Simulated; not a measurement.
# AlN with two functionals, biaxial strain +3.56 %, plane normal [001], relaxed out of plane

Base system: AlN in the rock salt structure (space group Fm-3m, No. 225; a = 4.071 Å; a model cell, its experimental status unchecked). Axes: x, y, z lie along the cube axes.

(Cell as relaxed with PBE.)

Levels (PAW): PBE (420 eV, no spin-orbit coupling); PBEsol (420 eV, spin-orbit coupling left out).

Each level relaxes its own structure.

```tsv
base	PBE	PBEsol
volume per atom	8.43 Å³	8.27 Å³
lattice parameter a	4.071 Å	4.045 Å
band gap	4.44 eV	4.55 eV
```

The change: biaxial strain +3.56 %, plane normal [001], relaxed out of plane (Cartesian); in-plane vectors clamped, the third vector and the atoms free.

| quantity | PBE | PBEsol |
|---|---|---|
| shortest interatomic distance | 1.984 Å | (withheld) |
| valence-band top at Γ (three highest levels, from the VBM) | 0.00, 0.00, -0.48 eV | (withheld) |
| pressure (mean of the normal stresses, compression positive) | -8.64 GPa | (withheld) |

### Question
What does PBEsol give?

### Answer

- shortest interatomic distance, PBEsol: 1.974 Å
- valence-band top at Γ (three highest levels, from the VBM), PBEsol: 0.00, 0.00, -0.46 eV
- pressure (mean of the normal stresses, compression positive), PBEsol: -9.42 GPa

PBE's shortest interatomic distance lies 0.0095 Å above PBEsol's (0.5 %); PBE's pressure lies 0.78 GPa above PBEsol's. Neither level is exact; PBEsol is the comparison here, not a measurement.

Whether these cells are dynamically stable was not tested. The base started in P3_121 and relaxed to Fm-3m at this level. This is not the structure that AlN has at room temperature and ambient pressure.
